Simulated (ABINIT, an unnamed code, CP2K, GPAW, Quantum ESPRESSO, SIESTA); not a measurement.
**One structure in several programs: BaAlGe (P-6m2, 3 atoms in the cell)**

Self-consistent single point.

```
BaAlGe
1.0
    4.43750     0.00000     0.00000
   -2.21875     3.84298     0.00000
    0.00000     0.00000     5.32971
Ba Al Ge
1 1 1
Direct
  0.00000   0.00000   0.00000
  0.66667   0.33333   0.50000
  0.33333   0.66667   0.50000
```

All programs got the same cell, k-point mesh and kind of occupations (in the unnamed code's words: kpoints.mp_grid.grid = 6 6 4; scf.occupations.method = fermi_dirac; scf.occupations.width = 0.1 eV); potentials, basis and cutoffs are each program's usual ones.

```
code                                                                                                                                      model  pressure (GPa)  k-points       cutoff
----------------  -----------------------------------------------------------------------------------------------------------------------------  --------------  --------  -----------
unnamed                                                                                                         PBEsol, PAW files made with PBE           -3.57        21      default
SIESTA            GGA PBEsol, numerical atomic orbitals DZP, PseudoDojo PBEsol standard norm-conserving potentials (rewritten from UPF to PSML)            0.22        89  grid 400 Ry
GPAW                                                                                      PBEsol, GPAW PAW datasets PBEsol (made by gpaw-setup)           -3.33        21       600 eV
CP2K                                                                 PBEsol, GPW, DZVP-MOLOPT-SR-GTH basis, GTH-PBE potentials (GTH_POTENTIALS)           -2.30        76  grid 500 Ry
Quantum ESPRESSO                                                                           PBEsol, GBRV 1.5 ultrasoft (PBESOL) pseudopotentials           -3.55        21        50 Ry
ABINIT                                                           PBEsol, norm-conserving pseudopotentials (PseudoDojo nc-sr-04 PBEsol standard)           -3.58        21        39 Ha
```

The spread over the programs that give each value: pressure within 3.80 GPa.

The starting cell comes from a database of computed structures (which also holds hypothetical and non-ambient phases and stackings), without a prior relaxation at this level. Its lattice was rescaled by a random factor within 2.5 % of one. On the unnamed code's run: In the base run, with a pressure of about -4 GPa the cell is away from its equilibrium volume at this level.

Why do the programs differ, and what cannot be compared?

Differences of this kind can come from the potentials, where these differ, and from what each basis and cutoff leave unconverged. The valence holds different numbers of electrons (unnamed code 27, SIESTA 27, GPAW 17, CP2K 17, Quantum ESPRESSO 27, ABINIT 27). The zero of total energies and Fermi levels follows the potentials and each program's conventions, so they are not compared here. SIESTA and CP2K use small atom-centred bases, whose incompleteness enters pressures, forces and empty levels differently from a plane-wave cutoff. The unnamed code's pressure is given at a fixed set of plane waves, as the other plane-wave codes print theirs. The programs reduce the same mesh by symmetry to different extents, which changes the work and not the result. In the pressure, SIESTA (by 3.79) and CP2K (by 1.27) lie more than 1 GPa from the median of the plane-wave programs.

Left out of this page: Elk and FLEUR (not drawn, or without a comparable value).

Keys are those of the unnamed code.
